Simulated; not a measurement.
Density of states of HfS2 (P-3m1) above the conduction band minimum, r2SCAN+D4 with spin-orbit coupling, rigid bands run with an electronic-structure code; cell volume 68.4 Å³.

```csv
energy from edge (eV),10⁻³ states/eV/cell
0.006,110
0.031,268
0.056,385
0.081,501
0.106,631
0.131,808
0.156,1080
0.181,1090
0.206,1100
0.231,1120
0.256,1130
0.281,1150
0.319,1170
0.344,1180
0.369,1190
0.394,1210
0.419,1230
0.444,1240
0.469,1260
0.494,1280
0.519,1300
0.544,1320
0.569,1340
0.594,1360
```

What effective density of states at 300 K does this give (∫ g(E) exp(−E/k_BT) dE, both spins, divided by the cell's size)?

8.5e19 cm⁻³, a density-of-states mass of 2.3 mₑ, valleys and band degeneracy included.

Geometry: cell and atoms relaxed with r2SCAN+D4.

Computed structure with no diffraction record at hand here (it may be known, metastable or hypothetical): HfS2 (P-3m1).
